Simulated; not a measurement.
# A computed series for P: response to strain

Take P in the black-P type structure (space group Cmce, No. 64; layered, stacked along the Cartesian y axis) as the base.

```xyz
4
Lattice="1.6511 -5.3454 0.0000 1.6511 5.3454 0.0000 0.0000 0.0000 4.4667" Properties=species:S:1:pos:R:3 pbc="T T T"
P      1.6511     1.0592     2.6134
P      1.6511    -1.0592     1.8532
P      1.6511    -4.2862     4.0865
P      1.6511     4.2862     0.3801
```

Cartesian axes are those of the cell as printed.

Strains are applied to the cell and any free atomic positions relax; under biaxial strain the out-of-plane vector relaxes too.

The values are results of r2SCAN+rVV10 (PAW, no SOC), not measurements.

Q: Only one of these has a computed band gap above 0.1 eV. Which?
A. biaxial strain −2.64 %, plane normal [001]
B. uniaxial strain ε_yy = −2.24 %
C. biaxial strain +0.48 %, plane normal [001]
D. biaxial strain −3.48 %, plane normal [001]
E. isotropic strain +1.08 %

A: E, isotropic strain +1.08 %. Computed: biaxial strain −2.64 %, plane normal [001]: zero; biaxial strain +0.48 %, plane normal [001]: about 0.001 eV, practically closed; isotropic strain +1.08 %: 0.18 eV; biaxial strain −3.48 %, plane normal [001]: zero; uniaxial strain ε_yy = −2.24 %: zero

The mesh was chosen for an insulator and is coarse for the gapless case. No phonon test of stability was made. The zero or small gap of P may open or grow at a better level of theory.
